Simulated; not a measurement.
Cell and atoms of molten IGZO (In₁₀Ga₁₀Zn₅O₃₅): The frame is taken from the liquid, at a set temperature of 2300 K (mean kinetic temperature of the stretch 2100 K), run with the CHGNet potential and a short-range wall. O atoms were pushed apart under 1.9 Å during the dynamics, to hinder bonds among them. The volume is set by the preparation, not predicted. It is a model cell: composition and starting density were chosen by hand, and all elements were melted together. Levels lie close to the Fermi energy in this frame, and no moments were tried. The stretch lasted under a few ps.

```
CELL_PARAMETERS angstrom
      9.06835     0.00000     0.00000
      0.00000     9.06835     0.00000
      0.00000     0.00000     9.06835
ATOMIC_POSITIONS crystal
  In 0.79722 0.53477 0.62085
  In 0.23297 0.87222 0.34056
  In 0.85680 0.16466 0.54647
  In 0.60862 0.28392 0.92782
  In 0.53547 0.03577 0.62943
  In 0.77076 0.42712 0.27433
  In 0.47041 0.41019 0.48722
  In 0.12731 0.53903 0.45464
  In 0.33047 0.95791 0.98321
  In 0.95493 0.19462 0.90669
  Ga 0.23430 0.10810 0.73464
  Ga 0.51719 0.11977 0.31948
  Ga 0.87523 0.78258 0.43432
  Ga 0.17395 0.49378 0.04398
  Ga 0.93715 0.05051 0.25178
  Ga 0.23225 0.22713 0.30823
  Ga 0.42216 0.62094 0.79420
  Ga 0.46647 0.64372 0.15761
  Ga 0.12571 0.77338 0.68334
  Ga 0.00591 0.80447 0.99995
  Zn 0.53949 0.77212 0.51603
  Zn 0.66964 0.93120 0.13963
  Zn 0.78524 0.87352 0.77768
  Zn 0.25237 0.35699 0.74656
  Zn 0.76546 0.57727 0.99543
  O  0.13638 0.33660 0.93215
  O  0.72108 0.91835 0.56305
  O  0.88841 0.23601 0.33924
  O  0.26920 0.63336 0.63351
  O  0.00235 0.01856 0.05850
  O  0.06393 0.80503 0.18587
  O  0.34990 0.63730 0.32449
  O  0.60966 0.51184 0.14275
  O  0.93792 0.73986 0.68743
  O  0.80184 0.34215 0.00468
  O  0.81963 0.89740 0.29746
  O  0.05327 0.11462 0.69722
  O  0.51511 0.82941 0.05873
  O  0.05406 0.63686 0.90790
  O  0.35334 0.11977 0.56661
  O  0.05642 0.83978 0.49185
  O  0.45639 0.12651 0.87359
  O  0.79810 0.80770 0.98016
  O  0.10401 0.08284 0.36612
  O  0.40676 0.29846 0.27562
  O  0.36165 0.55365 0.01321
  O  0.65148 0.16242 0.17717
  O  0.66243 0.56990 0.82851
  O  0.30639 0.03925 0.17677
  O  0.25350 0.32074 0.52980
  O  0.45765 0.40195 0.72139
  O  0.61920 0.21943 0.46091
  O  0.49552 0.91946 0.35266
  O  0.89500 0.58753 0.38205
  O  0.75222 0.17104 0.75769
  O  0.11151 0.38657 0.20793
  O  0.42185 0.82128 0.75161
  O  0.98333 0.40353 0.62206
  O  0.60930 0.58584 0.50200
  O  0.16480 0.88423 0.85215
```

These are PBE, scalar-relativistic without spin-orbit coupling (plane waves to 420 eV, PAW) values and carry that method's errors. Sampling: the zone centre alone; Fermi-Dirac width 0.1 eV; no spin polarisation. One k-point is coarse where levels lie close to the Fermi energy, as here: forces can move by some tenths of an eV/Å on a denser mesh.

### Question
What static pressure (without the ions' kinetic part) does the frame have on this sampling and cutoff?

### Answer
8.33 GPa

### Question
Give the DFT forces beside those of the CHGNet potential, and the mean absolute difference of the components.

### Answer

```csv
atom,Fx,Fy,Fz,Fx CHGNet,Fy CHGNet,Fz CHGNet
In1,0.94,-0.18,2.98,1.00,-0.13,2.68
In2,0.77,0.38,-1.61,0.43,0.45,-1.67
In3,0.80,0.76,1.79,0.71,0.93,1.77
In4,-1.48,0.00,-0.41,-1.33,-0.01,-0.21
In5,2.14,0.45,2.64,1.62,0.34,2.22
In6,0.47,-2.50,-1.04,0.07,-2.71,-0.99
In7,-1.35,-1.10,-0.61,-1.22,-1.21,-0.65
In8,0.30,-2.29,-0.70,0.50,-2.53,-0.47
In9,2.26,-1.16,-0.63,1.90,-1.23,-0.61
In10,-0.26,0.19,0.07,-0.22,0.01,0.21
Ga11,2.93,-2.18,-0.59,2.68,-1.48,-0.84
Ga12,-0.75,0.28,-2.09,-0.76,0.31,-1.98
Ga13,0.12,-0.54,1.85,0.21,-0.04,1.59
Ga14,-1.78,1.03,0.50,-1.89,1.25,0.06
Ga15,1.25,1.06,-1.57,1.30,0.64,-1.16
Ga16,-3.24,0.31,-0.66,-2.73,0.17,-0.58
Ga17,1.64,-1.16,0.66,1.57,-1.08,0.68
Ga18,-0.76,2.20,0.32,-0.65,2.12,0.23
Ga19,2.22,-0.07,0.96,1.72,-0.06,1.07
Ga20,-0.17,1.39,-0.04,0.19,1.23,-0.12
Zn21,-1.17,0.98,-0.76,-1.22,1.29,-0.56
Zn22,0.73,0.55,-0.01,0.77,0.71,0.14
Zn23,-0.15,-0.48,-0.15,0.06,-0.57,-0.02
Zn24,-1.10,1.99,0.34,-1.10,1.18,0.44
Zn25,1.33,0.59,0.59,1.52,0.66,0.86
O26,1.00,-1.89,-2.97,0.88,-1.63,-2.58
O27,1.09,-0.75,1.47,0.77,-0.66,1.41
O28,-0.31,0.74,-0.74,-0.27,0.93,-0.59
O29,-1.16,-0.58,-0.26,-1.03,-0.96,-0.48
O30,-1.02,2.23,-1.12,-0.88,2.39,-1.27
O31,1.82,-1.51,2.15,1.98,-1.51,2.18
O32,-0.86,0.68,0.99,-0.99,0.70,0.90
O33,1.87,-0.54,0.50,1.98,-0.33,0.66
O34,-5.02,-1.34,0.02,-4.68,-1.23,-0.31
O35,2.04,1.60,1.08,2.03,1.63,0.74
O36,-2.14,1.68,-2.28,-2.33,1.60,-1.76
O37,-3.93,0.11,-0.03,-3.67,0.05,0.04
O38,-1.58,-1.83,0.12,-1.47,-1.96,0.05
O39,0.85,-2.67,1.42,0.87,-2.89,1.32
O40,-1.64,-1.81,0.08,-0.99,-2.20,0.46
O41,3.18,-0.14,-0.08,3.06,-0.22,-0.24
O42,-1.44,-0.79,-1.15,-1.19,-0.57,-1.13
O43,-0.11,0.20,-0.19,-0.22,0.14,-0.27
O44,0.40,-0.29,0.69,0.57,-0.41,0.60
O45,2.04,0.74,0.48,1.49,0.77,0.47
O46,-0.10,0.32,-2.91,-0.23,0.34,-2.65
O47,0.55,-1.52,-2.16,0.54,-1.75,-2.36
O48,-1.44,0.03,-3.14,-1.78,-0.08,-3.36
O49,-0.24,1.24,2.33,-0.24,1.19,2.25
O50,-1.47,2.98,-1.48,-2.18,3.76,-1.77
O51,-0.06,1.09,1.62,0.09,1.31,1.54
O52,0.77,0.89,2.52,0.83,0.51,2.80
O53,-0.73,-0.93,1.78,-0.62,-0.90,2.00
O54,0.37,-0.08,0.49,0.25,-0.18,0.53
O55,-0.02,-0.88,-0.01,0.08,-1.01,-0.38
O56,0.31,0.90,1.72,0.42,1.08,1.95
O57,1.72,0.83,-0.86,2.05,0.73,-0.94
O58,-1.03,0.29,-0.69,-0.83,0.41,-0.80
O59,0.98,-0.67,-0.58,1.20,-0.48,-0.49
O60,-0.40,1.18,-0.67,-0.62,1.21,-0.59
```
(forces in eV/Å)
Mean absolute difference 0.179 eV/Å against an r.m.s. DFT component of 1.41 eV/Å.
